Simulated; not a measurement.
The reference is BN in the zinc blende structure (space group F-43m, No. 216; a = 3.606 Å).

The other end (x = 1) is GaN in the zinc blende structure (space group F-43m, No. 216): 11.38 Å³/atom, gap 1.70 eV; this end may not be an ambient phase.

Calculations: PBEsol (plane waves to 420 eV, PAW, no spin-orbit coupling).

For the base:

The valence-band top at Γ is 0.00, 0.00, 0.00 eV. The band gap comes out as 4.30 eV.

It is then changed as follows: Ga replaces 33.3 % of the B, ordered in a cell of 6 atoms (starting symmetry P3m1) and fully relaxed.

Starting cell:

```
GaB2N3
1.0
   -1.97456     0.00000    -1.97456
    1.97456    -1.97456     0.00000
   -3.94911    -3.94911     3.94911
N B Ga
3 2 1
Direct
  0.00000   0.00000   0.75000
  0.33333   0.66667   0.41667
  0.66667   0.33333   0.08333
  0.00000   0.00000   0.00000
  0.33333   0.66667   0.66667
  0.66667   0.33333   0.33333
```

Task: Predict the new mixing energy.

Result: The mixing energy is +0.380 eV/atom.

Task: Predict the new gap character.

Result: The gap character (in this cell's own zone, which can be folded) comes out as indirect, Γ → M.

Task: How does this affect the deviation of the volume from the linear?

Result: The deviation of the volume from the linear (Vegard-type) interpolation comes out as -1.3 %.

Task: What happens to the valence-band top at Γ?

Result: The valence-band top at Γ (three highest levels, from the VBM) becomes 0.00, 0.00, -1.36 eV (base: 0.00, 0.00, 0.00 eV).

Task: What does the calculation give for the band gap after the change?

Result: The band gap falls by 1.78 eV to 2.52 eV.

These are small ordered cells, not random alloys; other orderings at the same x differ. Whether these cells are dynamically stable was not tested. This is not the structure that GaN has at room temperature and ambient pressure. Labels are those of the standard path for the cell's own space group.

The program is a code for electronic structure.
